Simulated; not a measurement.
**Stackings of GaS on GaS**

Shifts are of the upper layer in fractions of its own cell; each row is held in its registry by symmetry or ends near it. The vacuum step is the top level less the bottom one. Sheets.

Levels used, each named beside its values: PBE+D3(BJ) (plane waves to 420 eV, PAW); PBE (plane waves to 420 eV, PAW); r2SCAN (plane waves to 500 eV, PAW). Geometries and values that name no level are of the first. Spin–orbit coupling is left out; PBE gaps are too small against experiment. A dipole correction is on.

```csv
registry and contact,space group,spacing (Å),energy over the lowest (meV/Å²),vacuum step (eV),PBE gap (eV)
"antiparallel, no shift; facing atoms over hollows or bridges",P-3m1,?,0.1,0.00,2.08
"antiparallel, shifted by (1/3,2/3); facing S atop S",P-3m1,3.68,5.8,0.00,2.23
"antiparallel, shifted by (2/3,1/3); facing atoms over hollows or bridges",P-3m1,3.06,0.1,0.00,2.10
"parallel, no shift; facing S atop S",P-6m2,3.68,5.8,0.00,2.23
"parallel, shifted by (1/3,2/3); facing atoms over hollows or bridges",P3m1,3.07,0.0,-0.02,2.08
```

What belongs in the gaps?


- antiparallel, no shift; facing atoms over hollows or bridges, spacing (Å): 3.10
